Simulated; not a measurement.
```xyz
16
Lattice="5.4848 0.0000 -0.0083 0.0000 5.4916 0.0087 -0.0163 0.0172 10.8494" Properties=species:S:1:pos:R:3 pbc="T T T"
Cu     0.0864     0.0939    -0.0790
Cu     2.8035     2.6785     5.3459
Cu     0.0046     2.5863     2.6666
Cu     2.7014     0.0262     8.3411
Al    -0.0677     0.0425     5.3982
Al     2.7162     2.7310    -0.0253
Al     2.7421     0.0696     2.6717
Al    -0.0347     2.7795     8.2295
Se     1.3426     1.3898     6.8189
Se     4.1338     4.1364     1.3183
S      4.0943     1.4475     9.5285
Se     1.3471     4.1375     4.0339
S      1.4314     1.3785     1.3134
Se     4.0509     4.1503     6.8246
S      4.1049     1.3455     4.0193
S      1.3377     4.0767     9.5426
```

Calculation: PBE (plane waves to 420 eV, PAW). Spin–orbit coupling is left out; PBE gaps are too small against experiment. Its k-point mesh 4×4×2, Fermi–Dirac width 0.01 eV.

**Question.** Give the composition and order of this alloy cell, and its volume, bond lengths and gap.

**Answer.** A 16-atom cell of CuAl(Se,S)2 started in the chalcopyrite structure, site fractions Se 0.500, S 0.500, short-range order -0.17 among the nearest mixed sites of the first mixed sublattice (0 is random, a negative value favours unlike neighbours), space group P1 at the end.
The volume per atom comes out as 20.42 Å³ and the Cu–Se bonds (within 1.22 times the sum of covalent radii) is 2.452 Å on average, from 2.431 to 2.473 (8). The Cu–S bonds (within 1.22 times the sum of covalent radii) is 2.316 Å on average, from 2.287 to 2.338 (8), the Al–S bonds (within 1.22 times the sum of covalent radii) is 2.300 Å on average, from 2.294 to 2.307 (8) and the Al–Se bonds (within 1.22 times the sum of covalent radii) comes out as 2.411 Å on average, from 2.406 to 2.416 (8). The PBE gap over the mesh and listed points off it is 1.22 eV.
